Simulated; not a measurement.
Consider this model of liquid or glassy (it is in mid-quench) C₁₂₀B₁₂. The frame is taken from the quench, at a set temperature of 3117 K (mean kinetic temperature of the ramp that ends there 3704 K), run with the CHGNet potential and a short-range wall. The volume is set by the preparation, not predicted. It is a model cell: composition and starting density were chosen by hand, and all elements were melted together. Levels lie close to the Fermi energy in this frame, and no moments were tried. The stretch lasted under a few ps.

```
BC10
1.0
   10.32401     0.00000     0.00000
    0.00000    10.32401     0.00000
    0.00000     0.00000    10.32401
C B
120 12
Direct
  0.70662   0.71835   0.64139
  0.26904   0.34966   0.64371
  0.38745   0.11241   0.29190
  0.93453   0.02802   0.20267
  0.33827   0.09888   0.57406
  0.68392   0.44235   0.35020
  0.73068   0.29773   0.90286
  0.74112   0.44846   0.09404
  0.51818   0.01006   0.28724
  0.67014   0.25994   0.20727
  0.05922   0.29167   0.54508
  0.87014   0.16057   0.21002
  0.91440   0.29943   0.74889
  0.12189   0.58348   0.64795
  0.13027   0.78762   0.54223
  0.09591   0.92096   0.50735
  0.31288   0.80330   0.07036
  0.09649   0.90355   0.77036
  0.17514   0.45137   0.08539
  0.85719   0.25388   0.62534
  0.13094   0.34665   0.64242
  0.96912   0.19339   0.79346
  0.46672   0.61499   0.30896
  0.20789   0.61918   0.22841
  0.18477   0.61070   0.85851
  0.93496   0.29353   0.52162
  0.80758   0.71441   0.16989
  0.21357   0.35418   0.18344
  0.05491   0.79156   0.78260
  0.01473   0.40455   0.30868
  0.35947   0.80242   0.43423
  0.78083   0.42510   0.93841
  0.79974   0.34873   0.35327
  0.30021   0.44098   0.74861
  0.51379   0.92150   0.76013
  0.10210   0.72165   0.67255
  0.20336   0.47280   0.83722
  0.68337   0.87555   0.27427
  0.72944   0.59245   0.63305
  0.82429   0.48311   0.66397
  0.47848   0.53542   0.08916
  0.57343   0.09840   0.53135
  0.38311   0.21227   0.19593
  0.80053   0.03213   0.50654
  0.46060   0.37281   0.32529
  0.83604   0.09008   0.60912
  0.18914   0.68058   0.46215
  0.53950   0.65256   0.50302
  0.84773   0.89329   0.49528
  0.80189   0.70216   0.05086
  0.47372   0.57253   0.85594
  0.91312   0.38508   0.40372
  0.16617   0.26048   0.96444
  0.44476   0.44529   0.81002
  0.33921   0.85666   0.20910
  0.47210   0.82622   0.66589
  0.33749   0.06788   0.87920
  0.74415   0.16202   0.93014
  0.97288   0.12778   0.02289
  0.53089   0.60432   0.19981
  0.40653   0.48641   0.36178
  0.36098   0.36365   0.20469
  0.92976   0.96970   0.34248
  0.25630   0.82495   0.30965
  0.65479   0.68314   0.02135
  0.43633   0.02281   0.52986
  0.60142   0.62662   0.91367
  0.66799   0.32713   0.80496
  0.83206   0.48097   0.22464
  0.17007   0.58109   0.09942
  0.44425   0.17545   0.08418
  0.78372   0.22423   0.28294
  0.36020   0.23340   0.61332
  0.75432   0.93429   0.69961
  0.75830   0.82928   0.58016
  0.03726   0.01405   0.10842
  0.40732   0.82858   0.96708
  0.60710   0.32970   0.28915
  0.57863   0.70825   0.13659
  0.74845   0.57937   0.20468
  0.80650   0.83678   0.25426
  0.88595   0.84708   0.37698
  0.88593   0.64619   0.92201
  0.22848   0.95314   0.04845
  0.53137   0.03619   0.95109
  0.40943   0.48171   0.49987
  0.65038   0.56486   0.49364
  0.14188   0.33642   0.29105
  0.03902   0.19981   0.92879
  0.64229   0.06844   0.88006
  0.44672   0.71096   0.41462
  0.05305   0.97441   0.63697
  0.42905   0.96076   0.86695
  0.47174   0.89207   0.19998
  0.73313   0.55572   0.36685
  0.90751   0.46066   0.76970
  0.18661   0.94180   0.29606
  0.19796   0.39133   0.96086
  0.39492   0.87182   0.54172
  0.14227   0.97886   0.15666
  0.56273   0.72249   0.63188
  0.67377   0.03840   0.48433
  0.65857   0.97220   0.78545
  0.22281   0.67984   0.99655
  0.42825   0.39696   0.08942
  0.95314   0.44224   0.18279
  0.20962   0.68868   0.32868
  0.63011   0.00495   0.34474
  0.53361   0.34131   0.81701
  0.26347   0.06388   0.99411
  0.84468   0.15247   0.05166
  0.98574   0.71891   0.89942
  0.26992   0.08339   0.33430
  0.07630   0.94330   0.35988
  0.24895   0.12284   0.46557
  0.58509   0.82637   0.20261
  0.22870   0.59471   0.55394
  0.54109   0.07555   0.07222
  0.85711   0.51133   0.88960
  0.58532   0.22372   0.56519
  0.35122   0.66460   0.88163
  0.33288   0.50282   0.61119
  0.49481   0.31198   0.98109
  0.49937   0.23944   0.69180
  0.95827   0.06454   0.71273
  0.15774   0.24468   0.41621
  0.12282   0.71337   0.90278
  0.71972   0.30878   0.64604
  0.57073   0.33630   0.11020
  0.43141   0.33410   0.48410
  0.07026   0.46883   0.70862
  0.37786   0.11125   0.73939
```

All values below come from PBE-D3(BJ), scalar-relativistic without spin-orbit coupling (plane waves to 420 eV, PAW). Sampling: one k-point at (1/4, 1/4, 1/4); Fermi-Dirac width 0.1 eV; no spin polarisation. One k-point is coarse where levels lie close to the Fermi energy, as here: forces can move by some tenths of an eV/Å on a denser mesh.

What static pressure (without the ions' kinetic part) does the frame have on this sampling and cutoff?

11.58 GPa

List the forces that the calculation returns.


| atom | Fx | Fy | Fz |
|---|---|---|---|
| C1 | -1.09 | 3.13 | 0.34 |
| C2 | -0.87 | -3.52 | 2.17 |
| C3 | 4.23 | 0.13 | -2.06 |
| C4 | -2.37 | 2.65 | 5.18 |
| C5 | -3.50 | 2.90 | 0.10 |
| C6 | 0.09 | -11.45 | 1.97 |
| C7 | 6.52 | -4.61 | 7.18 |
| C8 | -2.03 | 0.09 | -0.45 |
| C9 | -8.11 | 2.07 | -2.27 |
| C10 | -0.50 | -2.82 | -1.71 |
| C11 | 6.82 | -1.22 | -1.25 |
| C12 | 0.78 | -5.48 | -4.71 |
| C13 | -0.22 | 0.74 | -0.88 |
| C14 | 0.09 | 5.88 | -0.77 |
| C15 | -0.41 | -0.37 | 0.77 |
| C16 | -0.59 | -2.44 | 3.06 |
| C17 | -0.85 | 2.15 | -1.60 |
| C18 | -0.43 | 10.87 | -3.10 |
| C19 | 0.36 | -2.88 | -2.99 |
| C20 | -4.53 | -1.05 | 0.38 |
| C21 | -0.85 | -0.68 | -1.65 |
| C22 | 3.13 | -0.67 | 4.63 |
| C23 | -5.21 | -2.57 | 3.58 |
| C24 | -2.24 | -2.94 | -4.01 |
| C25 | 7.92 | -5.33 | -2.07 |
| C26 | -1.24 | 3.29 | -4.06 |
| C27 | 1.85 | 1.81 | 8.88 |
| C28 | 1.29 | 2.91 | 0.71 |
| C29 | -2.71 | -6.86 | -0.90 |
| C30 | 0.54 | -1.34 | -3.14 |
| C31 | -0.28 | 2.29 | -0.43 |
| C32 | -2.82 | -2.24 | 8.57 |
| C33 | -3.32 | 0.26 | -1.81 |
| C34 | 7.31 | -1.89 | -0.53 |
| C35 | 0.81 | 0.53 | -0.70 |
| C36 | -1.68 | -1.08 | -4.86 |
| C37 | -3.05 | 0.47 | 2.61 |
| C38 | -0.47 | 3.52 | 0.48 |
| C39 | 4.46 | -9.29 | -2.46 |
| C40 | -6.10 | 4.18 | -2.57 |
| C41 | -0.23 | -4.00 | 1.50 |
| C42 | -5.51 | -0.77 | 1.11 |
| C43 | 1.16 | -0.49 | -0.04 |
| C44 | 2.76 | -2.90 | -3.54 |
| C45 | -0.45 | -5.25 | -1.56 |
| C46 | 5.74 | 4.86 | 8.46 |
| C47 | -0.96 | 1.43 | 1.30 |
| C48 | -0.03 | 2.40 | 3.62 |
| C49 | -3.32 | -3.61 | 2.08 |
| C50 | -3.12 | -1.96 | -12.02 |
| C51 | 0.41 | 0.87 | 0.92 |
| C52 | 5.23 | -3.01 | 4.49 |
| C53 | -3.42 | -3.08 | -0.34 |
| C54 | -1.28 | 3.47 | -0.66 |
| C55 | 4.15 | -3.64 | -7.57 |
| C56 | 1.48 | -0.17 | -3.24 |
| C57 | -0.83 | -0.06 | -2.29 |
| C58 | 0.84 | 2.83 | 3.99 |
| C59 | 3.46 | -2.44 | -2.05 |
| C60 | -2.83 | -0.38 | -5.18 |
| C61 | 3.37 | 7.22 | 2.26 |
| C62 | -1.68 | -6.62 | -0.75 |
| C63 | 8.20 | 3.12 | -5.63 |
| C64 | 4.67 | 0.53 | 3.05 |
| C65 | 0.90 | 0.17 | -3.33 |
| C66 | 3.60 | -1.50 | 0.92 |
| C67 | -2.64 | -1.60 | 0.58 |
| C68 | -5.37 | 3.28 | -11.89 |
| C69 | 3.53 | -5.01 | -5.73 |
| C70 | 3.48 | 3.62 | 3.15 |
| C71 | 2.52 | 0.14 | -0.91 |
| C72 | -1.21 | 2.77 | -0.84 |
| C73 | 0.31 | 4.22 | 1.17 |
| C74 | -0.27 | -0.07 | -1.23 |
| C75 | 1.95 | 3.27 | 5.75 |
| C76 | -10.35 | 5.79 | 0.35 |
| C77 | -1.59 | -2.37 | -3.46 |
| C78 | -8.21 | 8.50 | 3.60 |
| C79 | 3.04 | 1.56 | -1.35 |
| C80 | 0.01 | 4.59 | 1.46 |
| C81 | 1.38 | -5.60 | 1.04 |
| C82 | -1.81 | 0.48 | -1.71 |
| C83 | -2.98 | -1.85 | 2.43 |
| C84 | 0.86 | 0.06 | 3.33 |
| C85 | 2.12 | -1.01 | -2.47 |
| C86 | 2.17 | -2.92 | -0.98 |
| C87 | 0.90 | 1.51 | -0.08 |
| C88 | -3.02 | -1.49 | 5.11 |
| C89 | 1.89 | 0.10 | -1.33 |
| C90 | 2.43 | -0.63 | -0.16 |
| C91 | 4.90 | -4.90 | -2.08 |
| C92 | 2.33 | -0.51 | 1.59 |
| C93 | 2.48 | -2.93 | 4.73 |
| C94 | -0.45 | 4.73 | 4.10 |
| C95 | -1.61 | 6.30 | 1.81 |
| C96 | 3.61 | -3.57 | -2.81 |
| C97 | -1.89 | 3.98 | -4.27 |
| C98 | -1.20 | 1.05 | -1.15 |
| C99 | 2.40 | 3.98 | 3.59 |
| C100 | 7.71 | -4.41 | 0.22 |
| C101 | -2.70 | 1.74 | -1.93 |
| C102 | -1.68 | -2.84 | -9.91 |
| C103 | -2.88 | -1.50 | -2.44 |
| C104 | 2.02 | -0.28 | 5.45 |
| C105 | 2.83 | 5.68 | -2.22 |
| C106 | 1.73 | 0.78 | 3.44 |
| C107 | -1.64 | 1.90 | 0.74 |
| C108 | 4.03 | -4.28 | 2.52 |
| C109 | -2.50 | -2.48 | 0.19 |
| C110 | 1.23 | 1.93 | -3.92 |
| C111 | -0.61 | -0.97 | -0.19 |
| C112 | -0.38 | 2.18 | -1.26 |
| C113 | -3.12 | -2.98 | 3.60 |
| C114 | -7.38 | 1.33 | 9.17 |
| C115 | -3.03 | 0.97 | -1.99 |
| C116 | -0.30 | -1.43 | -1.96 |
| C117 | -1.91 | -3.66 | 2.67 |
| C118 | -3.63 | 1.85 | 2.93 |
| C119 | 2.86 | 3.82 | -2.12 |
| C120 | 1.27 | 4.79 | 4.72 |
| B121 | 1.36 | 1.95 | 1.01 |
| B122 | -3.27 | 2.83 | 0.10 |
| B123 | -3.17 | -2.06 | -0.92 |
| B124 | -1.73 | -0.26 | 0.71 |
| B125 | -0.26 | -0.08 | -2.55 |
| B126 | 0.68 | 0.11 | 1.10 |
| B127 | -3.05 | 4.98 | 2.40 |
| B128 | -1.33 | 0.64 | -0.07 |
| B129 | 5.97 | 0.68 | 1.30 |
| B130 | 1.53 | -1.68 | 0.06 |
| B131 | -1.16 | -1.87 | 2.90 |
| B132 | -0.21 | 1.03 | -0.26 |
(forces in eV/Å)
